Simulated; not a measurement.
Band offset of SrTiO3/SrSnO3 (001) on KTaO3 by the potential line-up, from a (001) superlattice of 4 unit cells of SrTiO3 and 4 of SrSnO3 (both in the cubic perovskite type), in-plane lattice that of KTaO3; the cell holds Sr8O24Ti4Sn4 (SrSnO3 held in this type, which need not be the stable form; untilted and non-polar, as the cell's symmetry holds it, where a distortion can lie lower). Offsets are the edge of SrSnO3 less that of SrTiO3.

Methods: PBE (plane waves to 420 eV, PAW); HSE06 (plane waves to 420 eV, PAW). Geometries and values that name no level are of the first. Spin–orbit coupling is left out; the runs are not spin-polarised. Its k-point mesh 6×6×1, Fermi–Dirac width 0.01 eV. HSE06 ran on meshes of its own (4×4×1, 5×5×5); its edges and gaps are taken over the mesh and over extra points off it, mostly where PBE has its edges.

```
quantity (eV)                                        SrTiO3  SrSnO3
---------------------------------------------------  ------  ------
valence edge over the bulk's mean potential (HSE06)   4.539   3.136
conduction edge over the same (HSE06)                 7.699   6.198
```

In the superlattice the mean electrostatic potential energy in SrSnO3 lies +0.993 eV against that in SrTiO3 (PBE).

**Question.** Work out the offsets and the type of alignment.

**Answer.** Valence: 3.136 − (4.539) + (+0.993) = -0.410 eV. Conduction: 6.198 − (7.699) + (+0.993) = -0.508 eV. The junction is type II (staggered).
